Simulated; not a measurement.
A structure of (Al,Rh)2O3 alloy cell AlRhO3 (corundum start) off equilibrium:

```xyz
30
Lattice="5.0299 0.0000 0.0000 -2.5150 4.3560 0.0000 0.0000 0.0000 13.5258" Properties=species:S:1:pos:R:3 pbc="T T T"
Al     2.5150     4.3560    11.5502
Al     2.5150     1.4520     2.4435
Rh     0.0000     2.9040     7.0010
Rh     2.5150     4.3560     4.6421
Rh     2.5150     1.4520     9.2382
Al     0.0000     2.9040     0.2966
Al     2.5150     4.3560     1.9404
Al     2.5150     1.4520     6.5667
Rh     0.0000     2.9040    11.1249
Al     2.5150     4.3560     8.8120
Rh     2.5150     1.4520    13.3360
Rh     0.0000     2.9040     4.2334
O     -1.5722     2.8198     5.6531
O      3.5812    -0.0015    10.1812
O      0.9033     1.4707     1.1514
O      0.7132     4.3077     5.6531
O      0.7231     1.2554    10.1812
O      3.3369     2.8384     1.1514
O      4.0462     1.3304     7.8864
O      1.5292     3.0098    12.4658
O     -0.9848     4.4328     3.2293
O      1.8546     2.8389     7.8864
O     -0.8562     4.1755    12.4658
O      4.1983     1.2867     3.2293
O      1.6440     0.1867     7.8864
O     -0.6730     1.5268    12.4658
O      1.8164     2.9925     3.2293
O      0.8591     1.5845     5.6531
O      3.2406     3.1021    10.1812
O      3.3046     0.0470     1.1514
```

Level of theory: PBE (plane waves to 420 eV, PAW). Scalar-relativistic, without spin–orbit coupling. Its k-point mesh 5×5×2, Fermi–Dirac width 0.01 eV.

Problem. What forces act on the atoms (eV/Å, in the order given), and what is the pressure?

Solution. 
```
atom      Fx      Fy      Fz
----  ------  ------  ------
Al1    0.000   0.000  -0.448
Al2    0.000   0.000  -0.258
Rh3    0.000   0.000  -0.445
Rh4    0.000   0.000   0.096
Rh5    0.000   0.000  -0.065
Al6    0.000   0.000  -0.505
Al7    0.000   0.000  -0.056
Al8    0.000   0.000   0.396
Rh9    0.000   0.000  -0.075
Al10   0.000   0.000   0.412
Rh11   0.000   0.000   0.346
Rh12   0.000   0.000   0.821
O13    0.218   0.116  -0.239
O14    0.054   0.005  -0.018
O15    0.104   0.117   0.099
O16   -0.008  -0.247  -0.239
O17   -0.023  -0.049  -0.018
O18    0.049  -0.148   0.099
O19   -0.031   0.123  -0.134
O20    0.095  -0.017   0.034
O21   -0.216  -0.312   0.185
O22   -0.091  -0.088  -0.134
O23   -0.033   0.090   0.034
O24    0.379  -0.031   0.185
O25    0.122  -0.035  -0.134
O26   -0.062  -0.073   0.034
O27   -0.162   0.344   0.185
O28   -0.210   0.131  -0.239
O29   -0.031   0.044  -0.018
O30   -0.153   0.032   0.099
```

Pressure: -1.15 GPa.
